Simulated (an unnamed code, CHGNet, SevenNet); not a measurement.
# Elastic constant C13 of white tin (β-Sn): levels of theory against measurement

Reference value: 44 GPa (measured, temperature not stated, no zero-point or thermal correction; as tabulated in Blaschke (2018), arXiv:1804.01586).

Q: Put these levels in order of the elastic constant C13 that they give for white tin (β-Sn), smallest first: CHGNet-r²SCAN (CHGNet), LDA (unnamed code), PBEsol (unnamed code), SevenNet-l3i5 (SevenNet). Each cell was relaxed first. CHGNet-r²SCAN's left white tin's shape, with c nearly as long as a, and its value is for that distorted cell; the other levels keep c near half of a.

A: CHGNet-r²SCAN (24.4 GPa), SevenNet-l3i5 (30.3 GPa), PBEsol (35.1 GPa), LDA (38.1 GPa)

Unless a cell is named, each level is at its own relaxed cell (CHGNet-r²SCAN 33.01, SevenNet-l3i5 28.37, LDA 26.17, PBEsol 26.88 Å³/atom).

Differences against the reference, for the levels that keep white tin's structure: SevenNet-l3i5 -31 %, LDA -13.4 %, PBEsol -20 %.

The reference has no zero-point or thermal correction, while the calculations are for a static lattice, so the differences are not the levels' errors alone. Published measurements of white tin's C13 also disagree, with this reference at the high end, and their scatter is as large as the differences of LDA and PBEsol, which therefore don't show that these levels are too soft.  Each level is taken at its own relaxed cell. The unnamed code's density-functional and Hartree–Fock values are scalar-relativistic unless marked +SOC, with PAW data made under PBE.

Machine-learned potentials (CHGNet-r²SCAN, SevenNet-l3i5) are trained on DFT data, which may include these solids.

Differences are worked out from the printed values.
